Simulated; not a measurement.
MgO, carrier doping

Take MgO in the rock salt structure (space group Fm-3m, No. 225) as the base.

```
MgO
1.0
    0.00000     2.12687     2.12687
    2.12687     0.00000     2.12687
    2.12687     2.12687     0.00000
O Mg
1 1
Cartesian
  0.00000   0.00000   0.00000
  2.12687   2.12687   2.12687
```

Carriers are added at fixed cell with a uniform background; the Fermi–Dirac width is that of 300 K. All runs are without spin polarisation, so magnetism from holes in the O 2p bands was not tested.

Levels (PAW): PBE (420 eV, spin-orbit coupling left out); PBEsol (420 eV, spin-orbit coupling left out).

The base cell above is that of PBE; each level relaxes its own structures.

| case | shift of the gap caused by the change, PBE | shift of the gap caused by the change, PBEsol |
|---|---|---|
| electrons 1.0×10^21 cm⁻³ | -0.02 eV | -0.02 eV |
| electrons 7.0×10^21 cm⁻³ | -0.16 eV | -0.14 eV |
| electrons 1.0×10^22 cm⁻³ | -0.23 eV | -0.19 eV |
| electrons 2.0×10^22 cm⁻³ | -0.41 eV | -0.34 eV |
| holes 1.0×10^21 cm⁻³ | +0.04 eV | +0.03 eV |
| holes 7.0×10^21 cm⁻³ | +0.25 eV | +0.24 eV |
| holes 1.0×10^22 cm⁻³ | +0.36 eV | +0.34 eV |
| holes 2.0×10^22 cm⁻³ | +0.73 eV | +0.69 eV |

The two levels differ most for electrons at 2.0×10^22 cm⁻³. They put the cases in the same order.

Charged cell with a jellium background: band edges are those of the host's band count, energies are not comparable with the neutral cell, and many-body gap narrowing is missing. No phonon test of stability was made.
